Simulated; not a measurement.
A run: Al2CdS4 with a change (uniaxial strain ε_xx = +2.25 %); Kohn–Sham DFT with the PBEsol functional, run with PAW and 420 eV plane waves, no spin-orbit coupling.

Input:

Input:
```yaml
crystal:
  lattice:
    - [-2.8227457103, 2.7606315015, 5.0768883616]
    - [2.8227457103, -2.7606315015, 5.0768883616]
    - [2.8227457103, 2.7606315015, -5.0768883616]
  atoms:
    - { symbol: Al, position: [0.5, 0.5, 0] }
    - { symbol: Al, position: [0.25, 0.75, 0.5] }
    - { symbol: Cd, position: [0, 0, 0] }
    - { symbol: S, position: [0.4041730966, 0.8639347336, 0.9960313313] }
    - { symbol: S, position: [0.8679034023, 0.4081417653, 0.0039686687] }
    - { symbol: S, position: [0.1360652664, 0.1320965977, 0.540238363] }
    - { symbol: S, position: [0.5918582347, 0.5958269034, 0.459761637] }
basis: { ecutwfc: 420, ecutrho_ratio: 4, xc_grid: 2, fft_grid_basis: typed }
kpoints: { mp_grid: { grid: [9, 9, 9] } }
hamiltonian:
  xc: pbesol
  dispersion: none
  pseudopotentials: { kind: paw }
scf: { occupations: { method: fermi_dirac, width: 0.05 }, convergence: { dr2_threshold: 0.0000000007 } }
relax: { f_tol: 0.005, max_steps: 50 }
output: { forces: true, stress: true }
checkpoint: { write: state.ck, write_every: 1000 }
```

Output (explanatory and most iteration lines left out):

```
Relaxation: its limit of steps is 50 (relax.max_steps)
Pseudopotential: Al, paw, valence charge 3
Pseudopotential: Cd, paw, valence charge 20
Pseudopotential: S, paw, valence charge 6
Crystal: 7 atoms, lattice volume = 158.248 Å³
Basis set: ecut = 420 eV, 3093 PW (Γ), exchange–correlation on 90×90×90 points (8 copies of the dense FFT grid, shifted against one another)
Bands: 32, of which v1, the nominal top of the filled ones, is band 25 counted from 1 (24 counted from 0)
Symmetry: 2 space group operations
Space group: C2 (ITA 5), of the structure as read, at distance tolerance 5.4e-5 Å
k-points: 205 of 729 (time reversal used)
Functional: x = pbesol(κ = 0.804, μ = 0.12345679012345678), c = pbesol(β = 0.046)
SCF iter   1: F=—  HF=-12779.484254 eV  |F-HF|=—  |Δ(HF+E_count)|=         —  Δρ=3.96e-3  dr2=3.73e-2  ethr=1.77e-3  ⟨swp⟩=7.4  Hψ=31489  notcnv=0  defer=1
SCF iter   2: F=—  HF=-12779.476131 eV  |F-HF|=—  |Δ(HF+E_count)|=   8.12e-3  Δρ=1.60e-3  dr2=6.54e-3  ethr=7.46e-5  ⟨swp⟩=2.0  Hψ=12500  notcnv=0  defer=1
SCF 1 converged in 8 iterations: F = -12779.475107 eV  dr2 = 6.56e-10
relax step   1: F+E_penalty+E_count = -12779.47510651 eV  Δ(F+E_penalty+E_count) = +0.000e0 eV  max|allowed force component| = 1.623e-1 eV/Å  Δτ_max = 0.0000 Å  (8 SCF iters, accepted)
Crystal: 7 atoms, lattice volume = 158.248 Å³
SCF iter   1: F=—  HF=-12779.484510 eV  |F-HF|=—  |Δ(HF+E_count)|=         —  Δρ=1.17e-3  dr2=1.75e-3  ethr=3.11e-6  ⟨swp⟩=2.0  Hψ=21625  notcnv=0  defer=332
SCF iter   2: F=—  HF=-12779.484118 eV  |F-HF|=—  |Δ(HF+E_count)|=   3.93e-4  Δρ=6.11e-4  dr2=4.89e-4  ethr=3.11e-6  ⟨swp⟩=2.0  Hψ=9631  notcnv=0  defer=332
SCF 2 converged in 8 iterations: F = -12779.484068 eV  dr2 = 1.45e-10
relax step   2: F+E_penalty+E_count = -12779.48406821 eV  Δ(F+E_penalty+E_count) = -8.962e-3 eV  max|allowed force component| = 7.267e-2 eV/Å  Δτ_max = 0.0237 Å  (8 SCF iters, accepted)
Crystal: 7 atoms, lattice volume = 158.248 Å³
SCF iter   1: F=—  HF=-12779.485295 eV  |F-HF|=—  |Δ(HF+E_count)|=         —  Δρ=5.11e-4  dr2=4.61e-4  ethr=6.12e-6  ⟨swp⟩=3.1  Hψ=15798  notcnv=0  defer=337
SCF iter   2: F=—  HF=-12779.485179 eV  |F-HF|=—  |Δ(HF+E_count)|=   1.17e-4  Δρ=2.57e-4  dr2=1.04e-4  ethr=9.23e-7  ⟨swp⟩=2.0  Hψ=11676  notcnv=0  defer=337
SCF 3 converged in 7 iterations: F = -12779.485232 eV  dr2 = 4.03e-10
relax step   3: F+E_penalty+E_count = -12779.48523219 eV  Δ(F+E_penalty+E_count) = -1.164e-3 eV  max|allowed force component| = 7.520e-3 eV/Å  Δτ_max = 0.0109 Å  (7 SCF iters, accepted)
Crystal: 7 atoms, lattice volume = 158.248 Å³
SCF iter   1: F=—  HF=-12779.485208 eV  |F-HF|=—  |Δ(HF+E_count)|=         —  Δρ=1.87e-4  dr2=4.67e-5  ethr=5.50e-7  ⟨swp⟩=2.0  Hψ=15240  notcnv=0  defer=337
SCF iter   2: F=—  HF=-12779.485197 eV  |F-HF|=—  |Δ(HF+E_count)|=   1.14e-5  Δρ=8.14e-5  dr2=7.70e-6  ethr=9.35e-8  ⟨swp⟩=2.0  Hψ=9243  notcnv=0  defer=336
SCF 4 converged in 6 iterations: F = -12779.485268 eV  dr2 = 2.47e-10
relax step   4: F+E_penalty+E_count = -12779.48526801 eV  Δ(F+E_penalty+E_count) = -3.583e-5 eV  max|allowed force component| = 1.636e-3 eV/Å  Δτ_max = 0.0030 Å  (6 SCF iters, accepted)
SCF converged after 6 iterations
Free energy (F): -12779.485268 eV
Internal energy: -12779.485268 eV  (E = F + TS)
E sigma→0 (E₀):  -12779.485268 eV
Fermi energy:    5.770861 eV
--- Forces (eV/Å), atoms counted from 1 ---
  atom   1  Al     0.00000000    -0.00000000    -0.00163619
  atom   2  Al     0.00000000     0.00000000     0.00140331
  atom   3  Cd     0.00000000     0.00000000    -0.00038889
  atom   4  S      0.00033276     0.00052069     0.00038195
  atom   5  S     -0.00033276    -0.00052069     0.00038195
  atom   6  S     -0.00000878     0.00051580    -0.00007019
  atom   7  S      0.00000878    -0.00051580    -0.00007019
--- Stress (GPa, compression-positive) ---
       -1.298691      -0.033347      -0.000000
       -0.033345      -0.568716      -0.000000
       -0.000000      -0.000000      -0.715190
  P = ⅓ Tr σ = -0.8609 GPa (-8.609 kbar)
--- Relaxed structure (4 steps of the walk, 4 accepted, 0 SCFs on fresh bases) ---
  atoms:
    - { symbol: Al, position: [0.4986187099245589, 0.4986187099245589, -2.1469650367449438e-19] }
    - { symbol: Al, position: [0.2502367760350205, 0.7502367760350206, 0.5000000000000001] }
    - { symbol: Cd, position: [0.0018701918244941223, 0.0018701918244941218, 4.491699824020389e-19] }
    - { symbol: S, position: [0.40070129061878534, 0.8576791996311566, 0.9893318310433293] }
    - { symbol: S, position: [0.8683473685878272, 0.41136945957545623, 0.010668168956670832] }
    - { symbol: S, position: [0.13927861703462638, 0.1290872356082545, 0.5381401896335671] }
    - { symbol: S, position: [0.5909470459746874, 0.6011384274010593, 0.46185981036643287] }
```

Whether these cells are dynamically stable was not tested. The cell was made from Al₂CdS₄ (space group I-4, No. 82) by this change: uniaxial strain ε_xx = +2.25 %.
